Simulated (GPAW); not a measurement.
Worked example: self-consistent single point of SiSe₂ (Ibam, 6 atoms in the cell) in GPAW.

Level of theory: PBE, GPAW PAW datasets PBE (gpaw-data 1.0.1) (plane waves; GPAW).

The change in words: lattice scaled by 0.98. Reference geometry:
```xyz
6
Lattice="-3.3721 4.7715 2.9650 3.3721 -4.7715 2.9650 3.3721 4.7715 -2.9650" Properties=species:S:1:pos:R:3 pbc="T T T"
Si     0.0000     0.0000     4.4474
Si     0.0000     0.0000     1.4825
Se     1.2765    -1.2059     2.9650
Se     2.0956     5.9774     0.0000
Se     1.2765     1.2059     0.0000
Se     2.0956     3.5657     2.9650
```

Reference input (self-consistent single point, DFT PBE, plane waves, GPAW PAW datasets PBE (gpaw-data 1.0.1)): mode = pw; ecut = 550 eV; xc = PBE; kpts = 3 3 3; mesh shift (steps) = 0 0 0; occupations.name = fermi-dirac; occupations.width = 0 eV; nbands = -4; convergence.forces = 0.001 eV/Å; convergence.bands = -2; symmetry.symmorphic = false; symmetry.tolerance = 0.0005. This run's input differs from it in these lines:

```diff
@@ -5,5 +5,5 @@
 atoms = Atoms(['Si', 'Si', 'Se', 'Se', 'Se', 'Se'],
-              cell=[[-3.372065, 4.771545, 2.964957],
-                    [3.372065, -4.771545, 2.964957],
-                    [3.372065, 4.771545, -2.964957]],
+              cell=[[-3.304624, 4.676114, 2.905658],
+                    [3.304624, -4.676114, 2.905658],
+                    [3.304624, 4.676114, -2.905658]],
               scaled_positions=[[0.750000, 0.750000, 0.000000],
```

Output, abridged:

```
     iter     time        total  log10-change:
                         energy   eigst   dens  force
iter:   1 --:--:--   -27.479635   +0.13
iter:   2 --:--:--   -27.509719   -1.23  -0.97
iter:   3 --:--:--   -27.284035   -1.69  -0.99
iter:   4 --:--:--   -27.273665   -1.80  -1.20
iter:   5 --:--:--   -27.250530   -2.54  -1.63
iter:   6 --:--:--   -27.249790   -3.07  -2.35
iter:   7 --:--:--   -27.250413c  -3.53  -2.63
iter:   8 --:--:--   -27.249804c  -3.87  -2.46
iter:   9 --:--:--   -27.249671c  -4.27  -2.81
iter:  10 --:--:--   -27.249681c  -4.80  -3.12
iter:  11 --:--:--   -27.249716c  -5.12  -3.03
   [... 3 lines left out ...]
iter:  15 --:--:--   -27.249628c  -6.43  -3.69
iter:  16 --:--:--   -27.249629c  -6.81  -3.82
iter:  17 --:--:--   -27.249629c  -6.96  -3.89
iter:  18 --:--:--   -27.249629c  -7.32  -3.96
iter:  19 --:--:--   -27.249629c  -7.93c -4.02c
iter:  20 --:--:--   -27.249629c  -7.48c -4.06c -2.19
iter:  21 --:--:--   -27.249629c  -8.44c -4.50c -2.88
iter:  22 --:--:--   -27.249629c  -7.63c -4.53c -2.13
iter:  23 --:--:--   -27.249629c  -8.48c -4.49c -2.73
iter:  24 --:--:--   -27.249629c  -8.76c -4.90c -2.97
iter:  25 --:--:--   -27.249629c  -9.74c -5.17c -3.44c
Converged after 25 iterations.

Dipole moment: (-0.000000, -0.000000, 0.000000) |e|*Ang

Energy contributions relative to reference atoms: (reference = -280186.817023)

Kinetic:        +60.538648
Potential:      -55.564060
External:        +0.000000
XC:             -32.089149
Entropy (-ST):   +0.000000
Local:           -0.135068
SIC:             +0.000000
--------------------------
Free energy:    -27.249629
Extrapolated:   -27.249629

Showing only first 2 kpts
 Kpt  Band  Eigenvalues  Occupancy
  0    14      1.78553    2.00000
  0    15      1.88447    2.00000
  0    16      5.48590    0.00000
  0    17      5.55802    0.00000

  1    14      1.20185    2.00000
  1    15      2.32935    2.00000
  1    16      4.88230    0.00000
  1    17      5.84007    0.00000

Fermi level: 3.48665

Gap: 2.315 eV
Transition (v -> c):
   [... lines left out ...]
Direct gap: 2.547 eV
   [... lines left out ...]
  0 Si    0.00000    0.00000    0.00000
  1 Si    0.00000    0.00000   -0.00000
  2 Se    0.76470   -0.68598    0.00000
  3 Se   -0.76470    0.68598    0.00000
  4 Se    0.76470    0.68598    0.00000
  5 Se   -0.76470   -0.68598    0.00000

Stress tensor:
    -0.024312    -0.000000    -0.000000
    -0.000000    -0.023419     0.000000
    -0.000000     0.000000    -0.032235
Stress (GPa, Voigt): [-3.8952 -3.7521 -5.1646  0.     -0.     -0.    ]
```

The run converged in 25 iterations. GPAW prints stress with tension positive. Against the reference run the free energy rises by 28.5 meV/atom, the pressure goes from 0.76 to 4.27 GPa, the largest force goes from 0.124 to 1.027 eV/Å and the gap on the mesh goes from 2.214 to 2.315 eV. The full log also holds: “site-packages/gpaw/utilities/gpts.py:44: UserWarning: Initial realspace grid (36,36,35) inconsistent with symmetries.”. The full log also holds: “site-packages/gpaw/utilities/gpts.py:71: UserWarning: Using symmetrized grid: (36,36,36).”.

The starting cell comes from a database of computed structures (which also holds hypothetical and non-ambient phases and stackings), without a prior relaxation at this level. Its lattice was rescaled by a random factor within 2.5 % of one. For this run, on top of that: lattice scaled by 0.98. With a pressure of about 4 GPa the cell is away from its equilibrium volume at this level. Forces in this geometry exceed 1 eV/Å.

Cost on one core of a shared machine: roughly 30 s.
